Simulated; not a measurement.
Consider this model of liquid or glassy (it is in mid-quench) C80. The frame is taken from the quench, at a set temperature of 3262 K (mean kinetic temperature of the ramp that ends there 3858 K), run with the CHGNet potential and a short-range wall. The volume is set by the preparation, not predicted. It is a model cell: composition and starting density were chosen by hand, and all elements were melted together. Levels lie close to the Fermi energy in this frame, and no moments were tried. The stretch lasted under a few ps.

```yaml
crystal:
  lattice:
    - [8.75798, 0.00000, 0.00000]
    - [0.00000, 8.75798, 0.00000]
    - [0.00000, 0.00000, 8.75798]
  atoms:
    - { symbol: C, position: [0.72635, 0.00310, 0.57152] }
    - { symbol: C, position: [0.98906, 0.16701, 0.19585] }
    - { symbol: C, position: [0.56600, 0.52151, 0.68109] }
    - { symbol: C, position: [0.15826, 0.41702, 0.39571] }
    - { symbol: C, position: [0.85037, 0.54790, 0.82022] }
    - { symbol: C, position: [0.52155, 0.91140, 0.31231] }
    - { symbol: C, position: [0.91937, 0.88615, 0.06943] }
    - { symbol: C, position: [0.53799, 0.34339, 0.80505] }
    - { symbol: C, position: [0.58767, 0.68831, 0.10627] }
    - { symbol: C, position: [0.19222, 0.83660, 0.45648] }
    - { symbol: C, position: [0.31636, 0.07855, 0.58903] }
    - { symbol: C, position: [0.32407, 0.81439, 0.68519] }
    - { symbol: C, position: [0.86877, 0.38090, 0.83687] }
    - { symbol: C, position: [0.25803, 0.44683, 0.25499] }
    - { symbol: C, position: [0.62985, 0.15319, 0.22615] }
    - { symbol: C, position: [0.89274, 0.80671, 0.64454] }
    - { symbol: C, position: [0.69775, 0.30410, 0.24447] }
    - { symbol: C, position: [0.17754, 0.48841, 0.08911] }
    - { symbol: C, position: [0.17675, 0.60199, 0.83452] }
    - { symbol: C, position: [0.98341, 0.54299, 0.60691] }
    - { symbol: C, position: [0.11938, 0.25141, 0.43137] }
    - { symbol: C, position: [0.95713, 0.08474, 0.62811] }
    - { symbol: C, position: [0.19093, 0.60069, 0.99397] }
    - { symbol: C, position: [0.16166, 0.23025, 0.97362] }
    - { symbol: C, position: [0.47879, 0.57412, 0.33538] }
    - { symbol: C, position: [0.44831, 0.61229, 0.74788] }
    - { symbol: C, position: [0.54477, 0.05592, 0.79751] }
    - { symbol: C, position: [0.72725, 0.04888, 0.17629] }
    - { symbol: C, position: [0.94509, 0.44491, 0.27604] }
    - { symbol: C, position: [0.13403, 0.96857, 0.33150] }
    - { symbol: C, position: [0.18355, 0.24874, 0.81689] }
    - { symbol: C, position: [0.75023, 0.85890, 0.55553] }
    - { symbol: C, position: [0.43412, 0.66197, 0.17553] }
    - { symbol: C, position: [0.02615, 0.54543, 0.41363] }
    - { symbol: C, position: [0.69146, 0.77168, 0.15121] }
    - { symbol: C, position: [0.68268, 0.61054, 0.56883] }
    - { symbol: C, position: [0.47495, 0.21212, 0.99997] }
    - { symbol: C, position: [0.10574, 0.49264, 0.70388] }
    - { symbol: C, position: [0.81510, 0.29467, 0.60815] }
    - { symbol: C, position: [0.86331, 0.63842, 0.67172] }
    - { symbol: C, position: [0.33424, 0.68786, 0.04825] }
    - { symbol: C, position: [0.98712, 0.91948, 0.73758] }
    - { symbol: C, position: [0.66775, 0.89699, 0.23171] }
    - { symbol: C, position: [0.90356, 0.02190, 0.17382] }
    - { symbol: C, position: [0.49939, 0.77689, 0.40151] }
    - { symbol: C, position: [0.03610, 0.41905, 0.14457] }
    - { symbol: C, position: [0.82446, 0.36045, 0.34699] }
    - { symbol: C, position: [0.69238, 0.54574, 0.04432] }
    - { symbol: C, position: [0.66466, 0.40230, 0.08727] }
    - { symbol: C, position: [0.61590, 0.28150, 0.97795] }
    - { symbol: C, position: [0.40005, 0.77644, 0.92905] }
    - { symbol: C, position: [0.41871, 0.01405, 0.27107] }
    - { symbol: C, position: [0.08207, 0.89399, 0.01460] }
    - { symbol: C, position: [0.45044, 0.17465, 0.28099] }
    - { symbol: C, position: [0.34630, 0.30784, 0.20307] }
    - { symbol: C, position: [0.40550, 0.49739, 0.63262] }
    - { symbol: C, position: [0.43005, 0.32846, 0.70212] }
    - { symbol: C, position: [0.31439, 0.00219, 0.08516] }
    - { symbol: C, position: [0.10323, 0.87541, 0.84024] }
    - { symbol: C, position: [0.67086, 0.05633, 0.73993] }
    - { symbol: C, position: [0.82320, 0.74181, 0.05151] }
    - { symbol: C, position: [0.09428, 0.34147, 0.71561] }
    - { symbol: C, position: [0.75046, 0.41063, 0.50206] }
    - { symbol: C, position: [0.16975, 0.69596, 0.38759] }
    - { symbol: C, position: [0.33175, 0.73138, 0.48178] }
    - { symbol: C, position: [0.15877, 0.92993, 0.17063] }
    - { symbol: C, position: [0.35557, 0.56939, 0.47183] }
    - { symbol: C, position: [0.64463, 0.74411, 0.49457] }
    - { symbol: C, position: [0.12546, 0.11902, 0.26875] }
    - { symbol: C, position: [0.27337, 0.93842, 0.56955] }
    - { symbol: C, position: [0.02716, 0.26561, 0.06741] }
    - { symbol: C, position: [0.04110, 0.23985, 0.57672] }
    - { symbol: C, position: [0.46192, 0.76327, 0.78640] }
    - { symbol: C, position: [0.80367, 0.13740, 0.65267] }
    - { symbol: C, position: [0.21250, 0.75815, 0.77278] }
    - { symbol: C, position: [0.47592, 0.05954, 0.93091] }
    - { symbol: C, position: [0.32935, 0.20456, 0.70244] }
    - { symbol: C, position: [0.41088, 0.93060, 0.99077] }
    - { symbol: C, position: [0.33543, 0.29186, 0.04850] }
    - { symbol: C, position: [0.83110, 0.61301, 0.98183] }
```

These are PBE-D3(BJ), scalar-relativistic without spin-orbit coupling (plane waves to 420 eV, PAW) values and carry that method's errors. Sampling: one k-point at (1/4, 1/4, 1/4); Fermi-Dirac width 0.1 eV; no spin polarisation. One k-point is coarse where levels lie close to the Fermi energy, as here: forces can move by some tenths of an eV/Å on a denser mesh.

Task: What static pressure (without the ions' kinetic part) does the frame have on this sampling and cutoff?

Result: -0.42 GPa

Task: Which atoms bear the largest forces, and how large is the r.m.s. force component?

Result: C9 (11.86 eV/Å along [-0.52, -0.85, -0.11]), C61 (11.70 eV/Å along [0.30, 0.90, 0.30]), C58 (9.68 eV/Å along [-0.45, -0.31, 0.84]), C18 (8.84 eV/Å along [-0.29, -0.31, 0.90]), C60 (8.83 eV/Å along [0.76, 0.05, -0.65]), C66 (8.41 eV/Å along [0.51, 0.03, -0.86]), C15 (8.12 eV/Å along [-0.17, 0.93, 0.34]), C69 (8.04 eV/Å along [-0.08, 0.24, 0.97]). The r.m.s. component is 3.01 eV/Å.
